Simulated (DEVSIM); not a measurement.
Device: Mo/ZrO2/SiO2/p-Si capacitor, at 250 K.

| layer (left to right) | material | thickness (nm) | Na (cm⁻³) |
|---|---|---|---|
| 1 | ZrO2 | 5.40 | - |
| 2 | SiO2 | 1.30 | - |
| 3 | Si | 5200 | 1.2e16 |

Metal gate on the left, work function 4.6 eV. Fixed charge at the semiconductor interface 0 cm⁻² (in units of +e); no interface traps.

Constants are typed, rounded textbook-type inputs, not results; the design itself was drawn at random and stands for no fabricated device. Values at 300 K; Nc and Nv go as T^1.5, mobilities as T to minus their exponent, the gap by Varshni's rule with the affinity fixed.

| parameter | ZrO2 | SiO2 | Si |
|---|---|---|---|
| gap (eV) | 5.7 | 9 | 1.124 |
| affinity (eV) | 2.6 | 0.9 | 4.05 |
| permittivity | 25 | 3.9 | 11.7 |
| Nc (cm⁻³) | - | - | 2.86e19 |
| Nv (cm⁻³) | - | - | 3.1e19 |
| Varshni α (eV/K) | - | - | 0.000473 |
| Varshni β (K) | - | - | 636 |

DEVSIM, 1D Poisson equation in equilibrium, Boltzmann statistics, complete ionisation; no quantum confinement or tunnelling. Metal contacts follow the ideal Schottky-Mott rule: no Fermi-level pinning, no interface dipoles.

Q: Tabulate band edges, carrier densities and field at 0.1 V on the gate.

A: Energies count from the Fermi level of the right contact; mesh points crowd at the junctions.

```
x (μm)    Ec (eV)  Ev (eV)  n (cm⁻³)  p (cm⁻³)  field (V/cm)
--------  -------  -------  --------  --------  ------------
0.000       1.900   -3.800     < 1e2     < 1e2         20000
0.001332    1.903   -3.797     < 1e2     < 1e2         20000
0.003296    1.907   -3.793     < 1e2     < 1e2         20000
0.004928    1.910   -3.790     < 1e2     < 1e2         20000
0.006072    3.619   -5.381     < 1e2     < 1e2        130000
0.006868    0.478   -0.658     5.1e9   1300000         42000
0.008747    0.486   -0.651     3.5e9   1800000         42000
0.01569     0.514   -0.622     9.5e8   6800000         40000
0.03004     0.570   -0.566     7.1e7     9.1e7         38000
0.06270     0.683   -0.453    370000    1.7e10         32000
0.1435      0.877   -0.259     < 1e2    1.4e14         17000
0.4421      0.973   -0.163     < 1e2    1.2e16           ≈ 0
1.024       0.973   -0.163     < 1e2    1.2e16           ≈ 0
2.464       0.973   -0.163     < 1e2    1.2e16           ≈ 0
4.328       0.973   -0.163     < 1e2    1.2e16           ≈ 0
4.843       0.973   -0.163     < 1e2    1.2e16           ≈ 0
5.052       0.973   -0.163     < 1e2    1.2e16           ≈ 0
5.143       0.973   -0.163     < 1e2    1.2e16           ≈ 0
5.187       0.973   -0.163     < 1e2    1.2e16           ≈ 0
5.199       0.973   -0.163     < 1e2    1.2e16           ≈ 0
5.204       0.973   -0.163     < 1e2    1.2e16           ≈ 0
5.207       0.973   -0.163     < 1e2    1.2e16           ≈ 0
```
